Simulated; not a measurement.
Consider NbN in the rock salt structure (space group Fm-3m, No. 225; a = 4.4119 Å; relaxed with 0.1 eV smearing). Axes: x, y, z lie along the cube axes.

Method: r2SCAN, without spin-orbit coupling.

Before the change:

Shortest interatomic distance: 2.206 Å
Band gap: zero

Perturbation: uniaxial strain ε_xx = −0.49 %, all other strain components held at zero; the atoms relax in the strained cell.

Question: How does this affect the shortest interatomic distance, stress, band gap and energy relative to the base?

Answer: The shortest interatomic distance shrinks by 0.011 Å, from 2.206 Å to 2.195 Å; the stress (xx, yy, zz, yz, xz, xy; compression positive) is (3.5, 0.7, 0.7, 0.0, 0.0, 0.0) GPa; the band gap stays zero; the energy grows by 0.6 meV/atom.

Relaxations keep the symmetry of their start, so a distortion to a lower symmetry or another phase is not found.
